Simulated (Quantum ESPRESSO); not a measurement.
**Short convergence ladders for HRh (Fm-3m, 2 atoms in the cell)**

```yaml
crystal:
  lattice:
    - [0.00000, 2.02254, 2.02254]
    - [2.02254, 0.00000, 2.02254]
    - [2.02254, 2.02254, 0.00000]
  atoms:
    - { symbol: H, position: [0.50000, 0.50000, 0.50000] }
    - { symbol: Rh, position: [0.00000, 0.00000, 0.00000], spin: 1.0 }
```
(The spins are starting values, not results.)

Base method: LDA (PZ), PSlibrary PAW (LDA) pseudopotentials (plane waves; Quantum ESPRESSO 7.5).

Base settings: ecutwfc = 60 Ry; ecutrho = 420 Ry; occupations = smearing; smearing = gaussian; degauss = 0.0073499 Ry; nspin = 2; potentials = {H: H.pz-kjpaw_psl.1.0.0.UPF, Rh: Rh.pz-spn-kjpaw_psl.1.0.0.UPF}; K_POINTS = automatic 5 5 5 0 0 0; conv_thr = 1e-10 Ry; mixing_beta = 0.4.

The count of work is k-points × plane waves × bands × iterations; it is no time. 

**The cutoff for other potential files**

Level: DFT, LDA (PZ), plane waves, GBRV 1.5 ultrasoft (LDA) pseudopotentials.

In this ladder: pseudopotentials = {H: h_lda_v1.4.uspp.F.UPF, Rh: rh_lda_v1.4.uspp.F.UPF}. Moved along: ecutrho.

The mesh stays at the base's, so the ladder's end is converged at best in this setting alone.

Only quantities that move along the ladder and can be compared are tabulated.

The magnetic state is not the same in all runs (site moments differ, or a search went on to a lower state), so steps between rows are not convergence errors alone.

```csv
ecutwfc,free energy less the last step's (meV/atom),pressure (GPa),net moment (μB/atom),count of work / last
18 Ry,17966.17,-1092.91,0.235,0.12
22 Ry,6384.96,-523.86,0.520,0.15
28 Ry,991.99,-128.43,0.520,0.19
34 Ry,115.96,-30.39,0.520,0.25
40 Ry,7.04,-11.23,0.520,0.35
48 Ry,1.46,-9.41,0.520,0.42
60 Ry,0.35,-9.40,0.520,0.59
80 Ry,0.00,-9.39,0.520,1.0
```

Coarsest ecutwfc that holds the free energy within 5 meV/atom of the last step, with all finer ones: 48 Ry, at 0.42 of the last step's count of work; the step before is off by 7.0 meV/atom.

Coarsest ecutwfc that holds the pressure within 0.2 GPa of the last step, with all finer ones: 48 Ry, at 0.42 of the last step's count of work; the step before is off by 1.8 GPa.

Coarsest ecutwfc that holds the net moment within 0.05 μB/atom of the last step, with all finer ones: 22 Ry, at 0.15 of the last step's count of work; the step before is off by 0.29 μB/atom.

At the lowest cutoff the pressure lies 1080 GPa under the last step's, the usual sign of Pulay stress in an incomplete plane-wave basis.

**The cutoff for other potential files**

Level: DFT, LDA (PZ), plane waves, PSlibrary ultrasoft (LDA) pseudopotentials.

In this ladder: pseudopotentials = {H: H.pz-rrkjus_psl.1.0.0.UPF, Rh: Rh.pz-spn-rrkjus_psl.1.0.0.UPF}. Moved along: ecutrho.

The second cell is the first with its lattice scaled by 0.98.

The mesh stays at the base's, so the ladder's end is converged at best in this setting alone.

Only quantities that move along the ladder and can be compared are tabulated.

```csv
ecutwfc,free energy less the last step's (meV/atom),energy of the compressed cell less the first (meV/atom),pressure (GPa),count of work / last
27 Ry,4475.03,142.80,-362.80,0.12
33 Ry,1110.49,-6.66,-119.70,0.16
42 Ry,162.28,-8.23,-25.89,0.24
51 Ry,44.88,-6.41,-12.24,0.28
60 Ry,24.08,-6.52,-10.42,0.36
72 Ry,13.47,-6.37,-10.20,0.47
90 Ry,2.66,-6.58,-9.90,0.66
120 Ry,0.00,-6.54,-9.60,1.0
```

Coarsest ecutwfc that holds the energy of the compressed cell less the first within 1 meV/atom of the last step, with all finer ones: 51 Ry, at 0.28 of the last step's count of work; the step before is off by 1.7 meV/atom.

State of the pressure at the end of the ladder: still drifting one way, by 0.60 GPa over the last two steps, so the last step is no safe reference.

Coarsest ecutwfc that holds the free energy within 5 meV/atom: not settled: the last two steps still differ by 2.7 meV/atom, over half the tolerance, so the ladder does not show it.

At the lowest cutoff the pressure lies 353 GPa under the last step's, the usual sign of Pulay stress in an incomplete plane-wave basis.

On the base run: the starting cell comes from a database of computed structures (which also holds hypothetical and non-ambient phases and stackings), without a prior relaxation at this level. Its lattice was rescaled by up to half a per cent. With one magnetic atom in the cell only a parallel order is possible. In the base run, with a pressure of about -11 GPa the cell is away from its equilibrium volume at this level. Without a gap this mesh is coarse (it stands for a supercell whose shortest vector is 14 Å).
